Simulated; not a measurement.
# A computed series for LaAlO3: pressure series

The parent structure is LaAlO₃ in the cubic perovskite structure (space group Pm-3m, No. 221; a = 3.8121 Å).

Cell and atoms are relaxed at each pressure.

Method: PBE, PAW, 420 eV (scalar-relativistic without spin-orbit coupling), earlier PAW set.

| change | band gap | lattice parameter a |
|---|---|---|
| base | 3.50 eV | 381.2 pm |
| pressure −2 GPa | 3.48 eV | 382.6 pm |
| pressure −1 GPa | 3.49 eV | ___ |
| pressure 3 GPa | 3.53 eV | 379.3 pm |
| pressure 7 GPa | 3.56 eV | 376.9 pm |
| pressure 15 GPa | 3.63 eV | 372.7 pm |
| pressure 30 GPa | 3.70 eV | 366.2 pm |
| pressure 75 GPa | 3.70 eV | 352.3 pm |
| pressure 100 GPa | 3.68 eV | 346.6 pm |

Problem. Complete the table.

Solution. 
- pressure −1 GPa, lattice parameter a: 381.9 pm

Load acts through the strain it causes; cell and atoms are relaxed under it. No phonon test of stability was made. No other phases were tried under pressure. Many cubic perovskites are stable only at high temperature; tilts and polar distortions were not tested.
